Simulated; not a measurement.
C vacancy + 1 H in 4H silicon carbide: one set of geometries, relaxed with PBE, evaluated (PAW, plane waves to 420 eV, 500 eV under r2SCAN) with PBE, r2SCAN.

Cell and caveats: 96-site cell; 2×2×2 shifted k-points; start: the C(k) site; 1 H on the vacancy's neighbours; charged states image-corrected; energies good to tenths of an eV; flagged in the runs: a host whose relaxation on this sampling wasn't shown to rest, a strain field that reaches the edge of the cell.

```
quantity                                                               PBE  r2SCAN
--------------------------------------------------------------------  ----  ------
host gap (eV)                                                         2.23    2.59
neutral formation energy against graphite, H2 molecule in a box (eV)  4.46    4.95
largest moment on one atom at charge 0 (μB)                           0.04    0.05
```

PBE narrows the gap by 0.36 eV against r2SCAN, the highest level run.

The program is an electronic-structure code.
